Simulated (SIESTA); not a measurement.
A self-consistent single point of BaAlSiH (P3m1, 4 atoms in the cell) with SIESTA.

Level of theory: GGA PBEsol, numerical atomic orbitals TZDP, PseudoDojo PBEsol standard norm-conserving potentials (rewritten from UPF to PSML) (SIESTA 5.4.2).

```
CELL_PARAMETERS angstrom
      4.31256     0.00000     0.00000
     -2.15628     3.73479     0.00000
      0.00000     0.00000     5.23624
ATOMIC_POSITIONS crystal
  Ba 0.00000 0.00000 0.00999
  Al 0.66667 0.33333 0.46525
  Si 0.33333 0.66667 0.54231
  H  0.66667 0.33333 0.13491
```

Reference input (self-consistent single point, DFT, GGA PBEsol, numerical atomic orbitals DZP, PseudoDojo PBEsol standard norm-conserving potentials (rewritten from UPF to PSML)): XC.functional = GGA; XC.authors = PBEsol; potentials = PseudoDojo PBEsol standard; PAO.BasisSize = DZP; PAO.EnergyShift = 0.005 Ry; MeshCutoff = 400 Ry; kgrid.MonkhorstPack = 3 3 2; OccupationFunction = FD; ElectronicTemperature = 20 meV; MaxSCFIterations = 150; SCF.Mixer.Method = Broyden; SCF.Mixer.Weight = 0.1. This run's input differs from it in these lines:

```diff
@@ -28,3 +28,3 @@
 XC.authors                   PBEsol
-PAO.BasisSize                DZP
+PAO.BasisSize                TZDP
 PAO.EnergyShift              0.005 Ry
```

Output, abridged:

```
reinit: Reading from file input.fdf

reinit: System Name: BaAlSiH
reinit: System Label: BaAlSiH

POLgen: Polarization orbital for state 3p
Split-norm parameter is too small, (degenerate 2nd zeta):   0.150000

Stopping Program from Node:    0
Stopping Program from Node:    0
```

The program stopped before any SCF iteration, while it built the basis: TZDP asks for a second polarization orbital on Al, which the split norm of 0.15 could not generate. With DZP, which needs only one, the same input runs and converges.

The starting cell comes from a database of computed structures (which also holds hypothetical and non-ambient phases and stackings), without a prior relaxation at this level. Its lattice was rescaled by up to half a per cent. One atom was moved a little off its site on purpose.
